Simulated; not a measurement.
An input for Ti-slab alone, frozen as in the stack:

Input:
```yaml
crystal:
  lattice:
    - [2.879219916, 0.0, 0.0]
    - [-1.439609958, 2.493477591, 0.0]
    - [0.0, 0.0, 34.199]
  atoms:
    - { symbol: Ti, position: [0.333333333, 0.666666667, 0.264697133] }
    - { symbol: Ti, position: [0.666666667, 0.333333333, 0.328118747] }
    - { symbol: Ti, position: [0.333333333, 0.666666667, 0.397595536] }
    - { symbol: Ti, position: [0.666666667, 0.333333333, 0.462556397] }
  symmetry: { detect: true }
basis:
  ecutwfc: 420
  ecutrho_ratio: 4
  xc_grid: 2
kpoints:
  mp_grid: { grid: [18, 18, 1] }
hamiltonian:
  xc: pbe
  dispersion: d3bj
  pseudopotentials: { kind: paw }
scf:
  n_extra_bands: 15
  occupations: { method: fermi_dirac, width: 0.05 }
output:
  forces: true
  eigenvalues: true
efield:
  axis: 3
  dipole_correction: true
```

All values below come from PBE+D3(BJ) (plane waves to 420 eV, PAW). Spin–orbit coupling is left out; the runs are not spin-polarised. Its k-point mesh 18×18×1, Fermi–Dirac width 0.05 eV. A dipole correction is on.

### Question
What does the end of the output print (band table and long remarks left out, numbers rounded to eight decimals)?

### Answer
```
SCF converged after 9 iterations
Free energy (F): -9998.707308 eV
Harris-Foulkes:  -9998.707308 eV  (|F-HF|=1.74e-8)
Internal energy: -9998.646657 eV  (E = F + TS)
E sigma→0 (E₀):  -9998.676982 eV
Entropy (-TS):   -0.060652 eV (-15.163 meV/atom)
Fermi energy:    0.605913 eV
Dipole field:    D = -0.000970 V/Å  (p = -0.001317 e·Å, saw-weighted, corrected)
Work function:   Φ+ = 4.5464 eV   Φ− = 4.5132 eV
Levels:          The Fermi level and band energies are counted from a zero that moves with the ramp; work functions are not
--- Per-component energies (eV) ---
  E_band       = -1239.066266
  E_kinetic    = 1092.446710
  E_local      = -93825.534805  (includes V_loc(G=0)·N_el)
  E_nonlocal   = 34.597332
  E_hartree    = 46316.097897
  E_xc         = -389.244308
  E_vxc        = -486.899564  (∫ρ·V_xc dr)
  E_paw        = -4191.739521  (= ΣΔE_a)
  E_vpaw       = -685.871474  (= ΣTr[D̂ρ^β])
  E_aug_tail   = 0.000470  (compensation charges beyond the density's cutoff)
  E_efield     = 0.000001  (sawtooth field / dipole correction)
  E_vefield    = -0.000612  (∫n·V_field dr)
  E_ewald      = 40966.616931
  E_disp       = -1.887362  (pairwise vdW)
  E_smearing   = -0.060652  (= −TS)
  E_closure    = 0.000000  (closes the sum)
  Σ components = -9998.707308   (vs F -9998.707308, Δ=0.00e0)
--- Forces (eV/Å), atoms counted from 1 ---
  atom   1  Ti    0.00000000    0.00000000    -0.00713091
  atom   2  Ti     0.00000000     0.00000000    -0.03811531
  atom   3  Ti    0.00000000    0.00000000     0.28107668
  atom   4  Ti     0.00000000     0.00000000    -0.23586534
  max |Σ_I F_I| component: 3.49e-5 eV/Å
```

Cost: roughly 21 core-seconds.
